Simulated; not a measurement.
Base system: BeTe in the zinc blende structure (space group F-43m, No. 216; a = 5.664 Å). Axes: x, y, z lie along the cube axes.

Structures relaxed with PBE (PAW; 420 eV plane waves; scalar-relativistic without spin-orbit coupling), earlier PAW set.

Base:

Simulated powder pattern, Cu Kα1, λ = 1.54056 Å (kinematic, ideal powder, no thermal factors, no anomalous dispersion; the 8 strongest lines at most, above 2 %, up to 2θ = 90°):

```csv
2θ (°),I/Imax (%),hkl
27.25,100,(111)
31.57,46,(200)
45.25,41,(220)
53.62,45,(311)
72.71,18,(331)
74.92,15,(420)
83.56,14,(422)
89.93,14,(333)
```

The change: uniaxial stress, 2 GPa tension along z; all other stress components relax to zero.

After the change:

Simulated powder pattern, Cu Kα1, λ = 1.54056 Å (kinematic, ideal powder, no thermal factors, no anomalous dispersion; the 8 strongest lines at most, above 2 %, up to 2θ = 90°):

| 2θ (°) | d (Å) | I/Imax (%) | hkl |
|---|---|---|---|
| 27.14 | 3.282 | 100 | (111) |
| 30.76 | 2.905 | 16 | (020) |
| 31.78 | 2.813 | 30 | (200) |
| 44.81 | 2.021 | 28 | (220) |
| 45.56 | 1.989 | 13 | (202) |
| 52.52 | 1.741 | 16 | (131) |
| 53.84 | 1.701 | 29 | (311) |
| 72.02 | 1.310 | 12 | (331) |

The indices refer to the base's conventional cell; one index is shown for lines that coincide. The space group is now I-4m2 (No. 119).

Load acts through the strain it causes; cell and atoms are relaxed under it. Beyond what the load breaks, stability against distortions was not tested.
